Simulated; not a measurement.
This input is the reference run, a 16-atom supercell of ZrC in the rock salt structure (space group Fm-3m, No. 225) at its relaxed geometry, computed with plane-wave PAW DFT at the r2SCAN level (500 eV), no SOC:

Input:
```yaml
crystal:
  lattice:
    - [0, 4.7114439176, 4.7114439176]
    - [4.7114439176, 0, 4.7114439176]
    - [4.7114439176, 4.7114439176, 0]
  atoms:
    - { symbol: C, position: [0, 0, 0] }
    - { symbol: C, position: [0, 0, 0.5] }
    - { symbol: C, position: [0, 0.5, 0] }
    - { symbol: C, position: [0, 0.5, 0.5] }
    - { symbol: C, position: [0.5, 0, 0] }
    - { symbol: C, position: [0.5, 0, 0.5] }
    - { symbol: C, position: [0.5, 0.5, 0] }
    - { symbol: C, position: [0.5, 0.5, 0.5] }
    - { symbol: Zr, position: [0.25, 0.25, 0.25] }
    - { symbol: Zr, position: [0.25, 0.25, 0.75] }
    - { symbol: Zr, position: [0.25, 0.75, 0.25] }
    - { symbol: Zr, position: [0.25, 0.75, 0.75] }
    - { symbol: Zr, position: [0.75, 0.25, 0.25] }
    - { symbol: Zr, position: [0.75, 0.25, 0.75] }
    - { symbol: Zr, position: [0.75, 0.75, 0.25] }
    - { symbol: Zr, position: [0.75, 0.75, 0.75] }
basis: { ecutwfc: 500, ecutrho_ratio: 4, xc_grid: 4, fft_grid_basis: typed }
kpoints: { mp_grid: { grid: [6, 6, 6] } }
hamiltonian:
  xc: r2scan
  dispersion: none
  pseudopotentials: { kind: paw }
scf: { occupations: { method: fermi_dirac, width: 0.05 }, convergence: { dr2_threshold: 0.0000000016 } }
output: { forces: true, stress: true }
checkpoint: { write: state.ck, write_every: 1000 }
```

Problem. Write the input for this change: a neutral Os on a C site (arrangement A), atoms relaxed at fixed cell, starting from a slightly rattled geometry.

Solution. 
Input:
```yaml
crystal:
  lattice:
    - [0, 4.7114439176, 4.7114439176]
    - [4.7114439176, 0, 4.7114439176]
    - [4.7114439176, 4.7114439176, 0]
  atoms:
    - { symbol: Os, position: [-0.0018413929, -0.0022876319, -0.0005582886] }
    - { symbol: C, position: [-0.0004494134, -0.0037163191, 0.5042627444] }
    - { symbol: C, position: [0.0017229846, 0.4979169262, 0.0038797409] }
    - { symbol: C, position: [-0.0033883598, 0.5032833685, 0.4980187414] }
    - { symbol: C, position: [0.4958901591, -0.0002840122, 0.0024052427] }
    - { symbol: C, position: [0.5106602435, -0.0080555816, 0.5001121448] }
    - { symbol: C, position: [0.5018887519, 0.5061709186, -0.0014907084] }
    - { symbol: C, position: [0.5043791062, 0.5016344456, 0.4936356093] }
    - { symbol: Zr, position: [0.2499373468, 0.2481407725, 0.2484885055] }
    - { symbol: Zr, position: [0.2531215726, 0.247783453, 0.7510847657] }
    - { symbol: Zr, position: [0.2502595996, 0.7527623716, 0.2512330616] }
    - { symbol: Zr, position: [0.2455393158, 0.7540244473, 0.7515499777] }
    - { symbol: Zr, position: [0.7556096572, 0.249535217, 0.2506263642] }
    - { symbol: Zr, position: [0.7527762971, 0.2521062102, 0.7395968603] }
    - { symbol: Zr, position: [0.7523762026, 0.7496376387, 0.2485417287] }
    - { symbol: Zr, position: [0.7478295545, 0.7455743075, 0.7523665597] }
basis: { ecutwfc: 500, ecutrho_ratio: 4, xc_grid: 4, fft_grid_basis: typed }
kpoints: { mp_grid: { grid: [6, 6, 6] } }
hamiltonian:
  xc: r2scan
  dispersion: none
  pseudopotentials: { kind: paw }
scf: { occupations: { method: fermi_dirac, width: 0.05 }, convergence: { dr2_threshold: 0.0000000016 } }
relax: { f_tol: 0.02, max_steps: 45 }
output: { forces: true, stress: true }
checkpoint: { write: state.ck, write_every: 1000 }
```
This is the input that was run; other choices of cell and start would serve too.

The cell is small, so the values are those of an ordered compound at a high defect concentration; dilute-limit values will differ. The final runs are not spin-polarised. The defect cell is not spin-polarised.
